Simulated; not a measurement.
```
SiO2
1.0
    5.17277     0.00000     0.00000
   -2.58639     4.47975     0.00000
    0.00000     0.00000     5.67559
Si O
3 6
Cartesian
  1.29334   2.24012   0.00000
  2.58610   0.00000   3.78372
 -1.29305   2.23963   1.89186
  1.63877   0.94694   4.72902
  3.53332   0.94575   2.83715
  0.00068   1.89269   0.94657
  0.94693   3.53400   4.73029
 -0.94761   3.53282   2.83843
  2.58707   2.58707   0.94529
```

No spin polarisation.

Method: PBE/PAW, scalar-relativistic without spin-orbit coupling. Settings: 8×8×6 k-points, 0.05 eV Fermi–Dirac smearing.

Predict the smallest direct gap, electron mass and gap character.

The smallest direct gap is 5.48 eV and the electron mass is 0.51 mₑ (at Γ). The gap character comes out as indirect, Γ–A (75 % along) → Γ.

The cells carry an imposed strain or load. Masses are band curvatures over ±0.01 Å⁻¹ around the edge. Stability against distortions was not tested. Under isotropic strain +3.00 % atoms moved by over 0.3 Å (layers or molecules slid or turned), so the response is not a plain elastic one. The cell was made from SiO$_{2}$ (space group P3_221, No. 154) by this change: isotropic strain +3.00 %.
